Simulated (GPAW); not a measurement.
GPAW run on NaMnSe₂ (P3m1, 4 atoms in the cell): self-consistent single point.

Method: PBEsol, LCAO dzp, GPAW PAW datasets PBEsol (made by gpaw-setup) (GPAW).

```
NaMnSe2
1.0
    4.02576     0.00000     0.00000
   -2.01288     3.48641     0.00000
    0.00000     0.00000     7.23414
Na Mn Se
1 1 2
Direct
  0.00000   0.00000   0.77288
  0.33333   0.66667   0.33438
  0.33333   0.66667   0.01712
  0.66667   0.33333   0.47652
```

Reference input (self-consistent single point, DFT PBEsol, LCAO dzp, GPAW PAW datasets PBEsol (made by gpaw-setup)): spinpol = true; mode = lcao; h = 0.18 Å; basis = dzp; xc = PBEsol; kpts = 7 7 3; mesh shift (steps) = 0 0 0; occupations.name = methfessel-paxton; occupations.width = 0.05 eV; occupations.order = 0; convergence.density = 1e-05 e/electron; symmetry.symmorphic = false. This run's input differs from it in these lines:

```diff
@@ -13,6 +13,3 @@
 
-atoms.set_initial_magnetic_moments([0.0, 4.0, 0.0, 0.0])
-
-calc = GPAW(spinpol=True,
-            mode='lcao',
+calc = GPAW(mode='lcao',
             h=0.18,
```

Output, abridged:

```
     iter     time        total  log10-change:
                         energy   eigst   dens
iter:   1 --:--:--   -20.719712        c
iter:   2 --:--:--   -18.918154        c -1.07
iter:   3 --:--:--   -18.834647        c -1.43
iter:   4 --:--:--   -18.702718        c -1.49
iter:   5 --:--:--   -18.700110        c -1.67
iter:   6 --:--:--   -18.668179        c -1.76
iter:   7 --:--:--   -18.669468        c -2.22
iter:   8 --:--:--   -18.658603c       c -2.36
iter:   9 --:--:--   -18.658346c       c -2.56
iter:  10 --:--:--   -18.657840c       c -2.65
iter:  11 --:--:--   -18.657417c       c -2.79
iter:  12 --:--:--   -18.657358c       c -3.15
   [... 7 lines left out ...]
iter:  20 --:--:--   -18.657369c       c -4.61
iter:  21 --:--:--   -18.657369c       c -4.69
iter:  22 --:--:--   -18.657369c       c -4.72
iter:  23 --:--:--   -18.657368c       c -4.77
iter:  24 --:--:--   -18.657368c       c -5.01c
Converged after 24 iterations.

Dipole moment: (-1.469044, 0.917962, -10.421605) |e|*Ang

Energy contributions relative to reference atoms: (reference = -168007.958410)

Kinetic:        +10.180715
Potential:      -11.604343
External:        +0.000000
XC:             -17.332277
Entropy (-ST):   -0.014965
Local:           +0.106019
SIC:             +0.000000
--------------------------
Free energy:    -18.664850
Extrapolated:   -18.657368

Showing only first 2 kpts
 Kpt  Band  Eigenvalues  Occupancy
  0    15      3.39264    0.00000
  0    16      3.39297    0.00000
  0    17      4.23699    0.00000
  0    18      4.61701    0.00000

  1    15      3.42435    0.00000
  1    16      3.42469    0.00000
  1    17      3.62393    0.00000
  1    18      4.58247    0.00000

Fermi level: 3.15090

No gap
No difference between direct/indirect transitions
Energy (eV): -18.657368

Forces in eV/Ang:
  0 Na   -0.00000    0.00000    0.00310
  1 Mn   -0.00000    0.00000    0.48957
  2 Se   -0.00000    0.00000    1.13899
  3 Se    0.00000   -0.00000   -1.59445
```

The run converged in 24 iterations. Against the reference run the free energy goes up by 414 meV/atom, the largest force goes from 0.085 to 1.594 eV/Å and the net moment of 1.00 μB/atom is absent without spin.

The starting cell comes from a database of computed structures (which also holds hypothetical and non-ambient phases and stackings), without a prior relaxation at this level. Spin polarisation is off, so the lower-lying ferromagnetic state of the reference run cannot be reached. Values carry the incompleteness of an atom-centred basis. The forces above 1 eV/Å come from leaving out spin, since the spin-polarised run has small forces at the same geometry.

Cost on one core of a shared machine: roughly 7 min.
